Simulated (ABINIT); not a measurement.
**Several settings converged on ZnS (R3m, 2 atoms in the cell)**

```xyz
2
Lattice="0.0000 2.7185 2.7185 2.7185 0.0000 2.7185 2.7185 2.7185 0.0000" Properties=species:S:1:pos:R:3 pbc="T T T"
Zn     0.0289     0.0289     0.0289
S      1.3593     1.3593     1.3593
```

Base method: PBE, PAW (JTH v2.0 PBE PAW) (plane waves; ABINIT 10.0.3).

Base settings: pseudos = [Zn.GGA_PBE-JTH.xml, S.GGA_PBE-JTH.xml]; ecut = 30 Ha; pawecutdg = 60 Ha; pawxcdev = 0; occopt = 3; tsmear = 0.00073499 Ha; ngkpt = 4 4 4; nshiftk = 1; shiftk = 0 0 0; potentials = JTH v2.0 PBE PAW.

The count of work is k-points × plane waves × bands × iterations; it is no time. Core times come from one kind of shared machine, to one figure; runs under 30 s give none.

**Shifted k-point meshes**

In this ladder: shiftk = 0.5 0.5 0.5.

Only quantities that move along the ladder and can be compared are tabulated.

| ngkpt | free energy less the last step's (meV/atom) | pressure (GPa) | largest difference of a force vector from the last step's (eV/Å) | count of work / last | core time / last (rough) |
|---|---|---|---|---|---|
| 2 2 2 | 10.64 | 0.48 | 0.491 | 0.016 | – |
| 4 4 4 | -0.54 | 0.23 | 0.025 | 0.063 | 0.2 |
| 6 6 6 | -0.05 | 0.23 | 0.002 | 0.15 | 0.2 |
| 8 8 8 | 0.00 | 0.23 | 0.000 | 0.43 | 0.4 |
| 10 10 10 | 0.00 | 0.23 | 0.000 | 1.3 | 1 |
| 11 11 11 | 0.00 | 0.23 | 0.000 | 1.0 | 1 |

Coarsest ngkpt that holds the free energy within 1 meV/atom of the last step, with all finer ones: 4 4 4, at 0.063 of the last step's count of work and about 0.2 of the last step's time; the step before is off by 11 meV/atom.

Coarsest ngkpt that holds the pressure within 0.05 GPa of the last step, with all finer ones: 4 4 4, at 0.063 of the last step's count of work and about 0.2 of the last step's time; the step before is off by 0.25 GPa.

Coarsest ngkpt that holds the forces within 0.01 eV/Å of the last step, with all finer ones: 6 6 6, at 0.15 of the last step's count of work and about 0.2 of the last step's time; the step before is off by 0.025 eV/Å.

**The width of Fermi-Dirac smearing**

The mesh stays at the base's, so the ladder's end is converged at best in this setting alone.

Only quantities that move along the ladder and can be compared are tabulated.

| tsmear | free energy less the last step's (meV/atom) | pressure (GPa) | largest difference of a force vector from the last step's (eV/Å) |
|---|---|---|---|
| 0.0367493 Ha | -217.84 | 3.20 | 0.023 |
| 0.0183747 Ha | -12.54 | 0.85 | 0.003 |
| 0.00734986 Ha | -0.09 | 0.52 | 0.000 |
| 0.00367493 Ha | 0.00 | 0.51 | 0.000 |

Widest tsmear that holds the pressure within 1 GPa of the last step, with all finer ones: 0.0183747 Ha; the step before is off by 2.7 GPa.

Widest tsmear that holds the free energy within 5 meV/atom of the last step, with all finer ones: 0.00734986 Ha; the step before is off by 13 meV/atom.

Widest tsmear that holds the forces within 0.005 eV/Å of the last step, with all finer ones: 0.0183747 Ha; the step before is off by 0.023 eV/Å.

On the base run: the starting cell has typed, rounded lattice constants, without a prior relaxation at this level. Its lattice was rescaled by up to half a per cent. One atom was moved a little off its site on purpose.
